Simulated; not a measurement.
**TiS2: x(Te) = 0.5, 6 atoms, P-3m1**

Start from TiS2 in the CdI2 type structure (space group P-3m1, No. 164; a = 3.410 Å, c = 5.742 Å; layered, stacked along the Cartesian z axis).

The other end (x = 1) is TiTe2 in the CdI2 type structure (space group P-3m1, No. 164; layered, stacked along the Cartesian z axis): 27.30 Å³/atom, gap zero.

Perturbation: Te replaces 50.0 % of the S, ordered in a cell of 6 atoms (starting symmetry P-3m1) and fully relaxed.

Method: Kohn–Sham DFT with the r2SCAN+rVV10 functional, run with PAW and 500 eV plane waves, without spin-orbit coupling, earlier PAW set. Settings: 15×15×4 k-points, 0.05 eV Fermi–Dirac smearing, for the changed cell.

| quantity | base | changed | shift |
|---|---|---|---|
| volume per atom | 19.28 Å³ | 22.91 Å³ | +3.63 Å³ |
| density | 3.22 g/cm³ | 5.01 g/cm³ | +1.799 g/cm³ |
| band gap | 0.13 eV | zero | – |
| mixing energy (to 0.01 eV only: unlike meshes or grids) | – | +0.04 eV/atom | – |
| deviation of the volume from the linear (Vegard-type) interpolation | – | -1.6 % | – |
| mean first-shell distances | – | S–Ti 2.462 Å (end compound 2.420 Å), Te–Ti 2.735 Å (end compound 2.766 Å) | – |

Final structure:

```yaml
crystal:
  lattice:
    - [3.56413, 0.00000, 0.00000]
    - [-1.78207, 3.08663, 0.00000]
    - [0.00000, 0.00000, 12.49315]
  atoms:
    - { symbol: Ti, position: [0.00000, 0.00000, 0.00000] }
    - { symbol: Ti, position: [0.00000, 0.00000, 0.50000] }
    - { symbol: S, position: [0.33333, 0.66667, 0.10819] }
    - { symbol: Te, position: [0.33333, 0.66667, 0.64424] }
    - { symbol: Te, position: [0.66667, 0.33333, 0.35576] }
    - { symbol: S, position: [0.66667, 0.33333, 0.89181] }
```

These are small ordered cells, not random alloys; other orderings at the same x differ. No phonon test of stability was made. All final runs are without spin polarisation. The zero or small gap of TiS2 can change with the level of theory.
